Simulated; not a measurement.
# What strain tensor (xx, yy, zz, yz, xz, xy) = (+0.55, −0.29, +0.36, −1.69, −0.80, −0.05) % does to PbTiO3

Take PbTiO₃ (space group P4mm, No. 99; a = 3.860 Å, c = 4.260 Å) as the base. Axes: x, y, z lie along a, b, c of the conventional cell.

Perturbation: the symmetric strain tensor [0.0055 -0.0005 -0.0080; -0.0005 -0.0029 -0.0169; -0.0080 -0.0169 0.0036], atoms relaxed at fixed cell.

Level of theory: PBEsol, PAW, cutoff 420 eV, no SOC. Settings: 9×9×8 k-points, 0.05 eV Fermi–Dirac smearing.

```json
[
 {"quantity": "volume per atom", "base": "12.70 Å³", "changed": "12.77 Å³", "shift": "+0.07 Å³"},
 {"quantity": "space group", "base": "P4mm (No. 99)", "changed": "P1 (No. 1)", "shift": "–"},
 {"quantity": "shortest interatomic distance", "base": "1.762 Å", "changed": "1.760 Å", "shift": "-0.002 Å"},
 {"quantity": "energy relative to the base (free energy F)", "base": "0 meV/atom", "changed": "+3.3 meV/atom", "shift": "+3.3 meV/atom"},
 {"quantity": "pressure (mean of the normal stresses, compression positive)", "base": "0.00 GPa", "changed": "-0.33 GPa", "shift": "-0.33 GPa"},
 {"quantity": "band gap", "base": "1.70 eV", "changed": "1.73 eV", "shift": "+0.037 eV"},
 {"quantity": "gap character", "base": "–", "changed": "indirect, Y → Γ", "shift": "–"},
 {"quantity": "smallest direct gap", "base": "2.36 eV", "changed": "2.41 eV", "shift": "+0.05 eV"},
 {"quantity": "hole mass", "base": "–", "changed": "0.65 mₑ along x, 0.28 mₑ along y, 1.0 mₑ along z (at X)", "shift": "–"},
 {"quantity": "valley order (the lowest conduction-band minima on the path, energy above the VBM, named in the base's zone)", "base": "–", "changed": "Γ 1.73 eV; Z (0, 0, 1/2) 1.74 eV; X (0, 1/2, 0) 2.86 eV; X (1/2, 0, 0) 2.94 eV", "shift": "–"},
 {"quantity": "largest internal atomic displacement", "base": "–", "changed": "0.062 Å", "shift": "–"},
 {"quantity": "stress (xx, yy, zz, yz, xz, xy; compression positive)", "base": "–", "changed": "(-1.04, 0.19, -0.12, 1.88, 0.85, 0.17) GPa", "shift": "–"}
]
```

Cost of the whole job for the changed cell (relaxation, final SCF and bands): very roughly 5 core-minutes.

Spin-orbit coupling, missing from the scalar runs, can matter with Pb. Effective masses come from finite differences of ±0.01 Å⁻¹. Whether these cells are dynamically stable was not tested. All final runs are without spin polarisation. k-point labels follow each cell's own Brillouin zone.
